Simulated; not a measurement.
**Step by step: energy of one form of AlAs over another**

Subject: the energy of one form of AlAs over another. The value is E(A) − E(B), in meV per atom.

A: AlAs (wurtzite, P6₃mc), 4 atoms in the cell; this is a cell whose start was taken from, or built on, an entry of a structure database, and that this text hasn't matched to a measured one.
```yaml
crystal:
  lattice:
    - [4.04158, 0.00000, 0.00000]
    - [-2.02079, 3.50011, 0.00000]
    - [0.00000, 0.00000, 6.64173]
  atoms:
    - { symbol: Al, position: [0.33333, 0.66667, 0.00070] }
    - { symbol: Al, position: [0.66667, 0.33333, 0.50070] }
    - { symbol: As, position: [0.33333, 0.66667, 0.37530] }
    - { symbol: As, position: [0.66667, 0.33333, 0.87530] }
```

B: AlAs (zinc blende, F-43m), 2 atoms in the cell. Conventional cell: a = 5.7280 Å, b = 5.7280 Å, c = 5.7280 Å, α = 90.00°, β = 90.00°, γ = 90.00°.

Method: PAW, neutral cells at 0 K with nuclei at rest, on structures from PBE. The program runs with its default PAW set. Other levels take these structures. The lattices are those relaxed with PBE, so at other levels the solids can be strained, which adds to the spread. The energies hold no dispersion term.

Total energies of the cells in eV, at zero smearing width. They compare only within one column; the weights balance every element.

```json
[
 {"cell": "A: AlAs (wurtzite)", "atoms": "4", "weight": "+1", "PBE": "-10789.20957", "RPBE": "-10806.83016"},
 {"cell": "B: AlAs (zinc blende)", "atoms": "2", "weight": "−2", "PBE": "-5394.61583", "RPBE": "-5403.42623"}
]
```

PBE: (-10789.20957) − 2 × (-5394.61583) = 0.022 eV; dividing by 4 atoms gives 6 meV/atom.

RPBE: (-10806.83016) − 2 × (-5403.42623) = 0.022 eV; dividing by 4 atoms gives 6 meV/atom.

What follows from the PBE value: Against the thermal energy at 300 K, k_BT = 25.9 meV, the difference of 5.5 meV per atom is 0.21 k_BT. To turn the order at 1000 K, where k_BT = 86.2 meV, the higher one would need 0.064 k_B per atom more entropy.
